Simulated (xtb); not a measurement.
xtb 6.7.1, GFN1-xTB: Be(H)(tBu) ([BeH][C](C)(C)C), 15 atoms. The geometry is a generated start, not checked to be a minimum at this level.

| Quantity | Result |
|---|---|
| method | GFN1-xTB |
| --acc | 1 (default) |
| --etemp (K) | 300 (default) |
| detailed input (--input) | none: ANC optimiser, Lindh (1995) Hessian, microcycle=20, maxdispl=1.0, hlow=0.01 (default) |
| basis functions | 40 |
| valence electrons | 28 |

```xyz
15

Be    -1.5944     0.9765    -0.6640
H     -2.6091     1.6384    -1.0776
C     -0.1951     0.1056    -0.0866
C     -0.4161    -1.4168     0.0087
C      1.0332     0.3181    -0.9917
C      0.2068     0.5816     1.3232
H      0.4848    -1.9115     0.3791
H     -0.6565    -1.8427    -0.9641
H     -1.2338    -1.6546     0.6872
H      0.8486    -0.0463    -2.0019
H      1.2954     1.3731    -1.0599
H      1.8991    -0.2178    -0.5947
H      0.4370     1.6463     1.3307
H     -0.5928     0.4062     2.0420
H      1.0930     0.0438     1.6696
```

The structure is relaxed from this start with --opt LEVEL for the levels crude, sloppy, loose, lax, normal, tight, vtight, extreme, once each. Up to the end of the extreme run atoms move by at most 0.040 Å along an axis.

Question: What is the loosest level that ends within 1 meV of the extreme run, and how many cycles does it take?

Answer: sloppy: 3 cycles against 13, ending 0.34 meV above.

```json
[
 {"level": "crude", "cycles": "2", "energy above the extreme run (meV)": "1.6", "gradient norm (eV/Å)": "0.26"},
 {"level": "sloppy", "cycles": "3", "energy above the extreme run (meV)": "0.34", "gradient norm (eV/Å)": "0.044"},
 {"level": "loose", "cycles": "3", "energy above the extreme run (meV)": "0.34", "gradient norm (eV/Å)": "0.044"},
 {"level": "lax", "cycles": "4", "energy above the extreme run (meV)": "0.20", "gradient norm (eV/Å)": "0.024"},
 {"level": "normal", "cycles": "5", "energy above the extreme run (meV)": "0.11", "gradient norm (eV/Å)": "0.020"},
 {"level": "tight", "cycles": "8", "energy above the extreme run (meV)": "0.020", "gradient norm (eV/Å)": "0.0038"},
 {"level": "vtight", "cycles": "12", "energy above the extreme run (meV)": "under 0.01", "gradient norm (eV/Å)": "0.00099"},
 {"level": "extreme", "cycles": "13", "energy above the extreme run (meV)": "—", "gradient norm (eV/Å)": "0.00085"}
]
```
